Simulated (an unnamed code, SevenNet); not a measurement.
**BaS₃ (P-42₁m, No. 113): properties by level of theory**

```csv
level (code),lattice parameter a (Å),c axis length (Å)
SevenNet-0 (SevenNet),6.925,[?]
SevenNet-l3i5 (SevenNet),[?],[?]
PBE (unnamed code),6.957,4.214
PBE+SOC (unnamed code),6.957,4.214
Hartree–Fock (unnamed code),[?],4.465
```

Question: Complete the blanks.

Answer: 
- SevenNet-0 (SevenNet), c axis length (Å): 4.314
- SevenNet-l3i5 (SevenNet), lattice parameter a (Å): 6.945
- SevenNet-l3i5 (SevenNet), c axis length (Å): 4.289
- Hartree–Fock (unnamed code), lattice parameter a (Å): 7.208

The unnamed code's density-functional and Hartree–Fock values are scalar-relativistic unless marked +SOC, with PAW data made under PBE.

Computed values are for the static lattice.
